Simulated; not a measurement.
Take RuSi (space group P2_13, No. 198; a = 4.690 Å) as the base.

Structures relaxed with PBEsol, PAW, 420 eV (no spin-orbit coupling).

Base:

Simulated powder pattern, Co Kα, λ = 1.79026 Å (kinematic, ideal powder, no thermal factors, no anomalous dispersion; the 10 strongest lines at most, above 2 %, up to 2θ = 90°):

| 2θ (°) | I/Imax (%) | hkl |
|---|---|---|
| 31.32 | 45 | (110) |
| 38.61 | 22 | (111) |
| 44.88 | 2.4 | (200) |
| 50.53 | 100 | (210) |
| 55.75 | 46 | (211) |
| 74.26 | 7.6 | (310) |
| 78.55 | 13 | (311) |
| 82.78 | 8.5 | (222) |
| 86.98 | 13 | (302) |

Perturbation: every Si is replaced by Pb; the structure is relaxed again.

Problem. How do the reflections move or split?

Solution. 
Simulated powder pattern, Co Kα, λ = 1.79026 Å (kinematic, ideal powder, no thermal factors, no anomalous dispersion; the 10 strongest lines at most, above 2 %, up to 2θ = 90°):

| 2θ (°) | d (Å) | I/Imax (%) | hkl |
|---|---|---|---|
| 27.74 | 3.735 | 9.5 | (110) |
| 34.14 | 3.049 | 23 | (111) |
| 39.63 | 2.641 | 14 | (200) |
| 44.54 | 2.362 | 100 | (210) |
| 49.06 | 2.156 | 51 | (211) |
| 61.12 | 1.760 | 11 | (221) |
| 64.82 | 1.670 | 7.6 | (301) |
| 68.41 | 1.592 | 9.5 | (311) |
| 78.72 | 1.412 | 41 | (312) |
| 88.66 | 1.281 | 12 | (410) |

The indices refer to each structure's own conventional cell; one index is shown for lines that coincide.

Whether these cells are dynamically stable was not tested. As relaxed here, RuPb is a hypothetical phase, not in the database extracts checked. All final runs are without spin polarisation. RuPb has a high density of states at the Fermi level and may be magnetic at this level.
